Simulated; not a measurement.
PtS2: response to strain

Take PtS2 in the CdI2 type structure (space group P-3m1, No. 164; layered; relaxed with 0.1 eV smearing) as the base.

```xyz
3
Lattice="3.5595 0.0000 0.0000 -1.7798 3.0826 0.0000 0.0000 0.0000 4.3825" Properties=species:S:1:pos:R:3 pbc="T T T"
Pt     0.0000     0.0000     0.0000
S      0.0000     2.0551     1.1892
S      1.7798     1.0275     3.1932
```

Cartesian axes are those of the cell as printed.

Strains are applied to the cell and any free atomic positions relax.

All numbers come from an electronic-structure code, PBEsol-D3(BJ), PAW, cutoff 420 eV, without spin-orbit coupling. This level pulls the layers much closer together than in real PtS2 and makes the base a metal, where the real crystal is a semiconductor. The response along z is that of this overbound cell, with the in-plane lattice held fixed.

Notes on the quantities. energy relative to the base: free energy F; pressure: mean of the normal stresses, compression positive.

| variant | volume per atom | energy relative to the base | pressure |
|---|---|---|---|
| base | 16.03 Å³ | 0 meV/atom | 0.0 GPa |
| uniaxial strain ε_zz = −3.00 % | 15.55 Å³ | … | … |
| uniaxial strain ε_zz = −2.00 % | 15.71 Å³ | +1.9 meV/atom | 1.4 GPa |
| uniaxial strain ε_zz = −1.50 % | 15.79 Å³ | +1.0 meV/atom | 1.0 GPa |
| uniaxial strain ε_zz = −1.00 % | 15.87 Å³ | +0.4 meV/atom | 0.6 GPa |
| uniaxial strain ε_zz = +0.50 % | 16.11 Å³ | +0.1 meV/atom | -0.3 GPa |
| uniaxial strain ε_zz = +1.00 % | 16.19 Å³ | +0.4 meV/atom | -0.6 GPa |
| uniaxial strain ε_zz = +2.00 % | 16.35 Å³ | +1.5 meV/atom | -1.1 GPa |
| uniaxial strain ε_zz = +2.50 % | 16.43 Å³ | +2.3 meV/atom | -1.3 GPa |
| uniaxial strain ε_zz = +3.00 % | 16.51 Å³ | +3.3 meV/atom | -1.5 GPa |

Task: Fill in the withheld entries from the trend.

Result: 
- uniaxial strain ε_zz = −3.00 %, energy relative to the base: +4.4 meV/atom
- uniaxial strain ε_zz = −3.00 %, pressure: 2.2 GPa

No phonon test of stability was made. All final runs are without spin polarisation.
